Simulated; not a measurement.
Output of an unnamed-code run (abridged):

```
WARN dft: RAYON_NUM_THREADS=1 ignored (pool sized by the plan → 1); use --threads N
Pseudopotentials: kind: paw
Pseudopotential: Na, paw, valence charge 9
Pseudopotential: Te, paw, valence charge 16
Crystal: 3 atoms, lattice volume = 96.766 Å³
Basis set: ecut = 420 eV, 1917 PW (Γ)
Bands: 21, of which v1, the nominal top of the filled ones, is band 17 counted from 1 (16 counted from 0)
Symmetry: 8 space group operations
Space group: I4mm (ITA 107), of the structure as read, at distance tolerance 4.6e-5 Å
k-points: 30 of 216 (time reversal used)
PAW frozen core: Na, regenerated for the run's functional, and the local potential with it
PAW frozen core: Te, regenerated for the run's functional, and the local potential with it
Initial density: superposition of atomic densities (neutral atoms: chi_scale 0, normalization atom), corrected by the library's trained network
Initial wavefunctions: pseudopotential atomic-orbital guess
Eigensolver: davidson
Functional: x = slater, c = lda
SCF iter   1: F=—  HF=-9763.173312 eV  |F-HF|=—  |Δ(HF+E_count)|=         —  Δρ=5.58e-3  dr2=1.42e-2  ethr=1.77e-3  ⟨swp⟩=6.2  Hψ=2982  notcnv=0
all-band conjugate gradients solve this SCF's bands
preconditioner: auto → none
SCF iter   2: F=—  HF=-9763.163241 eV  |F-HF|=—  |Δ(HF+E_count)|=   1.01e-2  Δρ=1.59e-3  dr2=1.22e-3  ethr=4.18e-5  ⟨swp⟩=2.0  Hψ=1500  notcnv=0
SCF iter   3: F=—  HF=-9763.163011 eV  |F-HF|=—  |Δ(HF+E_count)|=   2.30e-4  Δρ=4.41e-4  dr2=1.11e-4  ethr=3.58e-6  ⟨swp⟩=2.0  Hψ=1022  notcnv=0
SCF iter   4: F=—  HF=-9763.163004 eV  |F-HF|=—  |Δ(HF+E_count)|=   6.78e-6  Δρ=4.80e-5  dr2=4.69e-6  ethr=3.26e-7  ⟨swp⟩=1.9  Hψ=687  notcnv=0
SCF iter   5: F=—  HF=-9763.162998 eV  |F-HF|=—  |Δ(HF+E_count)|=   5.80e-6  Δρ=7.50e-6  dr2=4.51e-8  ethr=1.38e-8  ⟨swp⟩=2.0  Hψ=1080  notcnv=0
SCF iter   6: F=-9763.162998 eV  HF=-9763.162998 eV  |F-HF|=9.82e-10  |Δ(HF+E_count)|=   8.48e-9  Δρ=1.94e-6  dr2=1.87e-9  ethr=1.33e-10  ⟨swp⟩=2.7  Hψ=2224  notcnv=0
SCF 1 converged in 6 iterations: F = -9763.162998 eV  dr2 = 1.87e-9
SCF converged after 6 iterations
Free energy (F): -9763.162998 eV
Harris-Foulkes:  -9763.162998 eV  (|F-HF|=9.82e-10)
Internal energy: -9763.162998 eV  (E = F + TS)
E sigma→0 (E₀):  -9763.162998 eV
Fermi energy:    3.505277 eV
--- Per-component energies (eV) ---
  E_band       = -759.163176
  E_kinetic    = 423.531014
  E_local      = -4342.131664  (includes V_loc(G=0)·N_el)
  E_nonlocal   = -70.947990
  E_hartree    = 1949.649851
  E_xc         = -200.242421
  E_vxc        = -204.320994  (∫ρ·V_xc dr)
  E_paw        = -5000.110153  (= ΣΔE_a)
  E_vpaw       = -464.594947  (= ΣTr[D̂ρ^β])
  E_aug_tail   = -0.000294  (compensation charges beyond the density's cutoff)
  E_ewald      = -2523.871781
  E_core_change = 0.960441  (= ΣΔE_core)
  E_smearing   = -0.000000  (= −TS)
  E_closure    = -0.000000  (closes the sum)
  Σ components = -9763.162998   (vs F -9763.162998, Δ=0.00e0)
--- Forces (eV/Å), atoms counted from 1 ---
  atom   1  Na     0.00000000    -0.00000000     0.04873185
  atom   2  Na     0.00000000     0.00000000     0.04873185
  atom   3  Te     0.00000000    -0.00000000    -0.09746831
  max |Σ_I F_I| component: 4.60e-6 eV/Å
--- Stress (GPa, compression-positive) ---
       -1.412887       0.000000       0.000000
        0.000000      -1.412887      -0.000000
        0.000000       0.000000      -1.425278
  P = ⅓ Tr σ = -1.4170 GPa (-14.170 kbar)
  The stress holds the Pulay correction. Without it, at fixed plane waves, as pw.x and ABINIT print it: P = -1.4285 GPa
--- Band table (eV; the first three rows and the last of 30) ---
  k-point 0: bands = ["-47.9115", "-47.9085", "-32.0009", "-32.0008", "-32.0008", "-31.9947", "-31.9947", "-20.4285", "-20.4285", "-20.4285", "-20.4089", "-20.4087", "-20.4087", "-6.7182", "2.5589", "2.5589", "2.5602", "4.4213", "8.1945", "8.1945", "8.1949"]
  k-point 1: bands = ["-47.9113", "-47.9087", "-32.0009", "-32.0008", "-32.0008", "-31.9947", "-31.9946", "-20.4277", "-20.4273", "-20.4273", "-20.4106", "-20.4102", "-20.4101", "-6.6647", "1.8658", "2.5055", "2.5065", "5.1822", "7.9757", "8.3566", "8.3582"]
  k-point 2: bands = ["-47.9107", "-47.9093", "-32.0008", "-32.0008", "-32.0007", "-31.9947", "-31.9946", "-20.4251", "-20.4239", "-20.4238", "-20.4150", "-20.4139", "-20.4138", "-6.5526", "1.0339", "2.4066", "2.4076", "5.8127", "8.1389", "8.1397", "8.2028"]
  k-point 29: bands = ["-47.9105", "-47.9095", "-32.0008", "-32.0007", "-32.0007", "-31.9947", "-31.9946", "-20.4370", "-20.4325", "-20.4325", "-20.4060", "-20.4060", "-20.4040", "-6.4212", "0.8561", "1.9519", "1.9519", "5.4843", "6.5486", [...]
```

The structure:

```
CELL_PARAMETERS angstrom
      0.00000     3.64388     3.64388
      3.64388     0.00000     3.64388
      3.64388     3.64388     0.00000
ATOMIC_POSITIONS crystal
  Na 0.25000 0.25000 0.25000
  Na 0.75000 0.75000 0.75000
  Te 0.00686 0.00686 0.99314
```

Q: What input produced this log?

A: Other spellings and defaults could give the same log, and not every line can be read from it. The input that was run (DFT, LDA (PW92), plane waves, default PAW files made with PBE):

Unnamed-code input:
```yaml
# Na2Te
crystal:
  lattice:
    - [0.000000, 3.643879, 3.643879]
    - [3.643879, 0.000000, 3.643879]
    - [3.643879, 3.643879, 0.000000]
  atoms:
    - { symbol: Na, position: [0.250000, 0.250000, 0.250000] }
    - { symbol: Na, position: [0.750000, 0.750000, 0.750000] }
    - { symbol: Te, position: [0.006861, 0.006861, -0.006861] }
basis:
  ecutwfc: 420.0
kpoints:
  mp_grid: { grid: [6, 6, 6] }
hamiltonian:
  xc: lda
  pseudopotentials: { kind: paw }
scf:
  occupations: { method: fermi_dirac, width: 0.02 }
output:
  forces: true
  eigenvalues: true
  stress: true
```

The starting cell comes from a database of computed structures (which also holds hypothetical and non-ambient phases and stackings), without a prior relaxation at this level. Its lattice was rescaled by up to half a per cent. One atom was moved a little off its site on purpose. Spin-orbit coupling is off. The unnamed code's pressure includes its estimate of the finite-basis (Pulay) stress. Another mesh or the band path of this cell gives a smaller gap, so this value is not converged in the mesh.

The unnamed code is a quantum-chemistry and plane-wave program.
